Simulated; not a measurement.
```xyz
16
Lattice="0.0000 5.7087 5.7087 5.7087 0.0000 5.7087 5.7087 5.7087 0.0000" Properties=species:S:1:pos:R:3 pbc="T T T"
Ag     0.0000     0.0000     0.0000
Li     2.8544     2.8544     0.0000
Li     2.8544     0.0000     2.8544
Li     5.7087     2.8544     2.8544
Ag     0.0000     2.8544     2.8544
Ag     2.8544     5.7087     2.8544
Ag     2.8544     2.8544     5.7087
Li     5.7087     5.7087     5.7087
Br     2.9104     2.7983     2.7983
Br     5.7648     5.6526     2.9104
Br     5.7648     2.9104     5.6526
Br     8.5070     5.6526     5.6526
Br     2.9104     5.7648     5.7648
Br     5.6526     8.5070     5.7648
Br     5.6526     5.7648     8.5070
Br     8.5070     8.6191     8.6191
```

Method: PBE (plane waves to 420 eV, PAW). Spin–orbit coupling is left out; PBE gaps are too small against experiment. Its k-point mesh 4×4×4, Fermi–Dirac width 0.01 eV.

Task: Give the composition and order of this alloy cell, and its volume, bond lengths and gap.

Result: A 16-atom cell of (Li,Ag)Br started in the rock salt structure, site fractions Li 0.500, Ag 0.500, short-range order 0.00 among the nearest mixed sites of the first mixed sublattice (0 is random, a negative value favours unlike neighbours), space group Fd-3m at the end, an ordered arrangement that its symmetry holds.
```
Quantity                                                                                          Value
---------------------------------------------------------  --------------------------------------------
volume per atom                                                                                23.26 Å³
Ag–Br bonds (within 1.22 times the sum of covalent radii)  2.912 Å on average, from 2.912 to 2.912 (24)
Br–Li bonds (within 1.22 times the sum of covalent radii)  2.799 Å on average, from 2.799 to 2.799 (24)
PBE gap over the mesh and listed points off it                                                  2.19 eV
```
